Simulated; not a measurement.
# ScCuO2: response to strain

Start from ScCuO₂ (space group P6_3/mmc, No. 194; a = 3.203 Å, c = 11.284 Å).

Strains are applied to the cell and any free atomic positions relax.

Method: DFT with PBEsol, PAW potentials and a 420 eV plane-wave cutoff, scalar-relativistic without spin-orbit coupling.

Notes on the quantities. energy relative to the base: free energy F.

```
variant                   shortest interatomic distance  band gap  energy relative to the base
------------------------  -----------------------------  --------  ---------------------------
base                                           181.1 pm   2.33 eV                   0 meV/atom
isotropic strain −3.00 %                       175.6 pm   2.32 eV                 +55 meV/atom
isotropic strain −2.25 %                       177.0 pm   2.32 eV                 +30 meV/atom
isotropic strain −1.50 %                       178.3 pm   2.33 eV                 +13 meV/atom
isotropic strain −0.75 %                       179.7 pm   2.33 eV                +3.2 meV/atom
```

Whether these cells are dynamically stable was not tested. No Hubbard U is applied. All final runs are without spin polarisation.
